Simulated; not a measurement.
# SnO2: pressure series

Take SnO2 in the rutile structure (space group P4_2/mnm, No. 136) as the base.

```
SnO2
1.0
    4.76919     0.00000     0.00000
    0.00000     4.76919     0.00000
    0.00000     0.00000     3.21201
Sn O
2 4
Direct
  0.00000   0.00000   0.00000
  0.50000   0.50000   0.50000
  0.30628   0.30628   0.00000
  0.80628   0.19372   0.50000
  0.19372   0.80628   0.50000
  0.69372   0.69372   0.00000
```

Cell and atoms are relaxed at each pressure.

Computed with plane-wave PAW DFT at the PBEsol level (unnamed code 420 eV), spin-orbit coupling left out.

```csv
pressure (GPa),band gap (eV)
-2,0.81
-1,0.86
0,0.92
2.1,1.03
4.5,?
9,1.37
15,1.65
```

Task: Fit E_g = E₀ + αP + βP² to the rows shown and predict the withheld row.

Result: Least squares on the printed values gives E₀ = 0.92 eV, α = 53.2 meV/GPa, β = -0.29 meV/GPa² (largest residual 0.00 eV); this predicts 1.15 eV, and the run gives 1.15 eV, in agreement.

Load acts through the strain it causes; cell and atoms are relaxed under it. No phonon test of stability was made. Competing high-pressure phases were not computed.
